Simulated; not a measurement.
Start of a relaxation of MoTe2 on MoS2 (MoS2 trigonal-prismatic (1H); MoTe2 trigonal-prismatic (1H); layers strained to one cell):

```xyz
48
Lattice="9.4619 0.0000 0.0000 -4.7310 8.1943 0.0000 0.0000 0.0000 27.9400" Properties=species:S:1:pos:R:3 pbc="T T T"
S      1.5770     0.9105     9.0000
S      0.0000     3.6419     9.0000
S     -1.5770     6.3733     9.0000
S      4.7310     0.9105     9.0000
S      3.1540     3.6419     9.0000
S      1.5770     6.3733     9.0000
S      7.8849     0.9105     9.0000
S      6.3080     3.6419     9.0000
S      4.7310     6.3733     9.0000
Mo     0.0000     1.8210    10.5600
Mo    -1.5770     4.5524    10.5600
Mo    -3.1540     7.2838    10.5600
Mo     3.1540     1.8210    10.5600
Mo     1.5770     4.5524    10.5600
Mo     0.0000     7.2838    10.5600
Mo     6.3080     1.8210    10.5600
Mo     4.7310     4.5524    10.5600
Mo     3.1540     7.2838    10.5600
S      1.5770     0.9105    12.1200
S      0.0000     3.6419    12.1200
S     -1.5770     6.3733    12.1200
S      4.7310     0.9105    12.1200
S      3.1540     3.6419    12.1200
S      1.5770     6.3733    12.1200
S      7.8849     0.9105    12.1200
S      6.3080     3.6419    12.1200
S      4.7310     6.3733    12.1200
Te     2.7034     7.8041    15.3200
Te     6.7585     3.1216    15.3200
Te    -3.3793     6.6335    15.3200
Te     0.6759     1.9510    15.3200
Te     0.0000     5.4629    15.3200
Te     4.0551     0.7804    15.3200
Te     3.3793     4.2922    15.3200
Mo     4.0551     6.2433    17.1300
Mo     8.1102     1.5608    17.1300
Mo    -2.0276     5.0727    17.1300
Mo     2.0276     0.3902    17.1300
Mo     1.3517     3.9020    17.1300
Mo     0.6758     7.4139    17.1300
Mo     4.7310     2.7314    17.1300
Te     2.7034     7.8041    18.9400
Te     6.7585     3.1216    18.9400
Te    -3.3793     6.6335    18.9400
Te     0.6759     1.9510    18.9400
Te     0.0000     5.4629    18.9400
Te     4.0551     0.7804    18.9400
Te     3.3793     4.2922    18.9400
```

Level of theory: PBE+D3(BJ) (plane waves to 420 eV, PAW). No spin–orbit coupling; the runs are not spin-polarised. Its k-point mesh 4×4×1, Fermi–Dirac width 0.01 eV. A dipole correction is on.

Held fixed: the whole cell; free forces relaxed under 0.02 eV/Å.

Q: What does it relax into, and how much energy is released?

A: The energy falls by 0.139 eV, and the end has space group P3, which the start had and the run cannot lower; the largest move of an atom within the cell is 0.119 Å (Te33).

```xyz
48
Lattice="9.4619 0.0000 0.0000 -4.7310 8.1943 0.0000 0.0000 0.0000 27.9400" Properties=species:S:1:pos:R:3 pbc="T T T"
S      1.5752     0.9017     8.9267
S      0.0002     3.6421     8.9309
S     -1.5769     6.3731     8.9309
S      4.7378     0.9045     8.9198
S      3.1454     3.6390     8.9198
S      1.5768     6.3734     8.9309
S      7.8935     0.9133     8.9267
S      6.3097     3.6508     8.9198
S      4.7243     6.3793     8.9267
Mo     0.0064     1.8214    10.4983
Mo    -1.5765     4.5550    10.4973
Mo    -3.1568     7.2781    10.4983
Mo     3.1572     1.8126    10.4831
Mo     1.5745     4.5515    10.4973
Mo     0.0020     7.2821    10.4973
Mo     6.3136     1.8279    10.4831
Mo     4.7221     4.5538    10.4831
Mo     3.1504     7.2891    10.4983
S      1.5871     0.9009    12.0638
S     -0.0002     3.6401    12.0691
S     -1.5784     6.3744    12.0691
S      4.7457     0.9167    12.0437
S      3.1520     3.6261    12.0437
S      1.5786     6.3740    12.0691
S      7.8881     0.9240    12.0638
S      6.2952     3.6516    12.0437
S      4.7176     6.3693    12.0638
Te     2.7069     7.7982    15.4245
Te     6.7692     3.1042    15.4375
Te    -3.3759     6.6394    15.4245
Te     0.6690     1.9509    15.4245
Te     0.0000     5.4629    15.4144
Te     4.0347     0.7799    15.4375
Te     3.3890     4.3102    15.4375
Mo     4.0619     6.2507    17.2223
Mo     8.1133     1.5512    17.2223
Mo    -2.0244     5.0738    17.2098
Mo     2.0177     0.3923    17.2223
Mo     1.3492     3.9042    17.2098
Mo     0.6752     7.4106    17.2098
Mo     4.7310     2.7314    17.2160
Te     2.6986     7.7999    19.0098
Te     6.7606     3.1220    19.0032
Te    -3.3732     6.6314    19.0098
Te     0.6747     1.9573    19.0098
Te     0.0000     5.4629    19.0004
Te     4.0544     0.7784    19.0032
Te     3.3779     4.2939    19.0032
```
